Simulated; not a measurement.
Start from ZnSe in the zinc blende structure (space group F-43m, No. 216; a = 5.666 Å).

It is then changed as follows: Te takes the place of Se on all its sites; the structure is relaxed again.

Levels (PAW, earlier PAW set): r2SCAN (500 eV, no SOC); HSE06+SOC (420 eV, with spin-orbit coupling).

The geometry is relaxed with r2SCAN.

| Item | Result |
|---|---|
| r2SCAN band gap | 1.78 eV |
| r2SCAN valence-band top at Γ | 0.00, 0.00, 0.00 eV |

Q: What does HSE06+SOC give at this geometry for the band gap and valence-band top at Γ?

A: The band gap grows by 0.14 eV to 1.92 eV; the valence-band top at Γ (three highest Kramers pairs, from the VBM) changes from 0.00, 0.00, 0.00 eV to 0.00, 0.00, -0.98 eV. The threefold valence maximum splits by Δso ≈ 0.98 eV.

Single points use the geometry relaxed with r2SCAN. The spin-orbit shifts are approximate. Spin-orbit coupling, missing from the scalar runs, can matter with Te. Whether these cells are dynamically stable was not tested.
